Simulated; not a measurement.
Total energies of slabs of the (111) face of fcc Pd (6.735 Å² a face), relaxed in the 1x1 cell at growing thickness on one mesh; they count from the potentials' own zero. For a series of one composition E(N) = N·e + 2γA once the faces are apart.

Method: PBE (plane waves to 420 eV, PAW).

| slab | atoms N | E (eV) |
|---|---|---|
| 2 atoms | 2 | -13944.574 |
| 3 atoms | 3 | -20917.408 |
| 4 atoms | 4 | -27890.279 |
| 5 atoms | 5 | -34863.139 |
| 6 atoms | 6 | -41835.982 |
| 7 atoms | 7 | ? |
| 8 atoms | 8 | -55781.700 |
| 10 atoms | 10 | -69727.409 |
| 12 atoms | 12 | -83673.113 |
| 16 atoms | 16 | -111564.531 |

Problem. Fit a straight line y = a·x + b by least squares to the 9 complete rows (x: atoms N; y: E (eV)).

Solution. the means are x̄ = 7.3333333 and ȳ = -51133.12611; Σ(x − x̄)² = 170.00 and Σ(x − x̄)(y − ȳ) = -1185385.29, so a = -6972.85467 and b = ȳ − a·x̄ = 1.1415. The largest residual is 0.0145. The slope is the bulk energy an atom on this mesh, and γ = b/2A = 1.36 J/m² (1 eV/Å² = 16.02 J/m²); the thickest slab against a separate bulk run gives 1.38 J/m².

Problem. What does the line predict for the withheld row, 7 atoms, and what did the calculation give?

Solution. the line gives -48808.841; the calculation gave -48808.845, a miss of -0.004, of the size of the fitted rows' scatter and rounding.
